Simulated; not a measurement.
Surface energy of faces of hexagonal (lonsdaleite) Si in PBE and in RPBE, in the program (plane waves, PAW). Symmetric slabs relaxed with PBE from ideal cuts in 1x1 cells (the lowest computed cut and spin start of each face; real faces may reconstruct in larger cells); RPBE values are single points on them, with the bulk at the same level. No spin-orbit coupling, no U.

```tsv
face	PBE (J/m²)	RPBE (J/m²)
(0001)	1.62	1.55
(10-10)	1.22	1.15
(10-11) (2 Si–Si bonds formed)	1.45	1.37
(11-20)	1.39	1.31
(11-21)	1.63	1.54
(21-30)	1.36	1.29
(21-32) (2 Si–Si bonds formed; like top atoms buckled by 0.6 Å)	1.52	?
```

Q: Fit a straight line y = a·x + b by least squares to the 6 complete rows (x: PBE (J/m²); y: RPBE (J/m²)).

A: the means are x̄ = 1.4450 and ȳ = 1.3683; Σ(x − x̄)² = 0.12575 and Σ(x − x̄)(y − ȳ) = 0.12255, so a = 0.975 and b = ȳ − a·x̄ = -0.040. The largest residual is 0.011.

Q: What does the line predict for the withheld row, (21-32) (2 Si–Si bonds formed; like top atoms buckled by 0.6 Å), and what did the calculation give?

A: the line gives 1.44; the calculation gave 1.42, a miss of -0.02, larger than any residual of the fitted rows.

The program is a quantum-chemistry and plane-wave code.
